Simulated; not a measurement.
```
CELL_PARAMETERS angstrom
      3.41619     0.00000     0.00000
      0.00000     3.41619     0.00000
      0.00000     0.00000    47.78210
ATOMIC_POSITIONS crystal
  Ca 0.00000 0.00000 0.00175
  O  0.50000 0.50000 0.00184
  Ca 0.50000 0.50000 0.05187
  O  0.00000 0.00000 0.05181
  Ca 0.00000 0.00000 0.10244
  O  0.50000 0.50000 0.10247
  Ca 0.50000 0.50000 0.15298
  O  0.00000 0.00000 0.15297
  Ca 0.00000 0.00000 0.20352
  O  0.50000 0.50000 0.20352
  Ca 0.50000 0.50000 0.25406
  O  0.00000 0.00000 0.25406
  Ca 0.00000 0.00000 0.30460
  O  0.50000 0.50000 0.30460
  Ca 0.50000 0.50000 0.35514
  O  0.00000 0.00000 0.35514
  Ca 0.00000 0.00000 0.40568
  O  0.50000 0.50000 0.40568
  Ca 0.50000 0.50000 0.45622
  O  0.00000 0.00000 0.45621
  Ca 0.00000 0.00000 0.50675
  O  0.50000 0.50000 0.50676
  Ca 0.50000 0.50000 0.55729
  O  0.00000 0.00000 0.55727
  Ca 0.00000 0.00000 0.60786
  O  0.50000 0.50000 0.60793
  Ca 0.50000 0.50000 0.65798
  O  0.00000 0.00000 0.65789
  Na 0.00000 0.00000 0.70814
  F  0.50000 0.50000 0.70857
  Na 0.50000 0.50000 0.75709
  F  0.00000 0.00000 0.75700
  Na 0.00000 0.00000 0.80558
  F  0.50000 0.50000 0.80560
  Na 0.50000 0.50000 0.85415
  F  0.00000 0.00000 0.85413
  Na 0.00000 0.00000 0.90264
  F  0.50000 0.50000 0.90273
  Na 0.50000 0.50000 0.95159
  F  0.00000 0.00000 0.95116
```

Methods: PBE (plane waves to 420 eV, PAW); HSE06 (plane waves to 420 eV, PAW). Geometries and values that name no level are of the first. Scalar-relativistic, without spin–orbit coupling; PBE gaps are too small against experiment. Its k-point mesh 7×7×1, Fermi–Dirac width 0.01 eV. HSE06 ran on meshes of its own (6×6×4); its edges and gaps are taken over the mesh and over extra points off it, mostly where PBE has its edges.

**Question.** This cell holds two materials in layers. Name them, and give its gap and band alignment.

**Answer.** A (001) superlattice of 14 layers of CaO and 6 of NaF (both in the rock salt type), in-plane lattice that of CaO; the cell holds Ca14O14Na6F6. Offsets are the edge of NaF less that of CaO.
strain of bulk NaF held on this lattice, in plane and along the normal: +2.78 %, then -1.28 %
PBE gap of the superlattice over the mesh and listed points off it: 2.97 eV
valence offset, NaF less CaO (PBE): -3.11 eV
conduction offset, NaF less CaO (PBE): -0.90 eV
alignment (PBE): type II (staggered)
valence offset, NaF less CaO (HSE06 edges on the PBE line-up): -3.71 eV
conduction offset, NaF less CaO (HSE06 edges on the PBE line-up): -1.03 eV
alignment (HSE06 edges on the PBE line-up): type II (staggered)
